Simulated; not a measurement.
The reference is a 16-atom supercell of ZrN in the rock salt structure (space group Fm-3m, No. 225; a = 4.553 Å) at its relaxed geometry.

Computed with an electronic-structure code, PBEsol, PAW, cutoff 420 eV, no SOC, earlier PAW set.

One neutral defect a cell, atoms relaxed at fixed cell.

One change was made to it. Results:

```json
[
 {"quantity": "largest displacement of a host atom from its site in the perfect cell", "base": "–", "after": "0.17 Å"},
 {"quantity": "pressure", "base": "0.0 GPa", "after": "-4.9 GPa"}
]
```

What was done to the base?
A) N on a Zr site (antisite), symmetric start
B) N vacancy, symmetric start
C) N interstitial (started 1.78 Å from the nearest host atom)
D) Be on a Zr site

D, Be on a Zr site. For comparison, the pressure in the other runs: N vacancy, symmetric start gives 0.4 GPa; N on a Zr site (antisite), symmetric start gives -0.4 GPa; N interstitial (started 1.78 Å from the nearest host atom) gives 16.0 GPa.

In so small a cell the defect repeats every few ångströms: this is an ordered compound, not a dilute defect. Defects with a symmetric start kept the site's symmetry and may sit on a saddle; the others started slightly shaken. The final runs are not spin-polarised. An odd electron count without spin: ZrN, Zr8N7, Zr7N9 and Zr8N9.
